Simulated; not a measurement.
For SnS (Fm-3m, No. 225, 2 atoms in the cell; start mp-1876; a measured phase of this formula has another space group), LDA (plane waves, PAW) gives:

| Item | Result |
|---|---|
| lattice parameter a | 5.694 Å |
| enthalpy of formation | -0.459 eV/atom |

**Question.** What does PBE-D4 (plane waves, PAW) give for the same quantities?

**Answer.** 
- lattice constant a: 5.774 Å (goes up by 1.4 %)
- formation enthalpy: -0.481 eV/atom (moves by -0.022 eV/atom)

Changes are worked out from the printed values.

Unless a cell is named, each level is at its own relaxed cell (LDA 23.08, PBE-D4 24.06 Å³/atom).

Levels without +SOC leave out spin–orbit coupling, which shifts energies and cells of such heavy elements.

Caveats: a distance lies near a switch of the dispersion term, which can move the cell (PBE-D4); the relaxation could not lower the start's symmetry, so the cell can be a saddle point above a distorted one (LDA, PBE-D4). The program's density-functional and Hartree–Fock values are scalar-relativistic unless marked +SOC, with PAW data made under PBE.

A start named mp-… is a Materials Project structure, which need not be a measured phase.
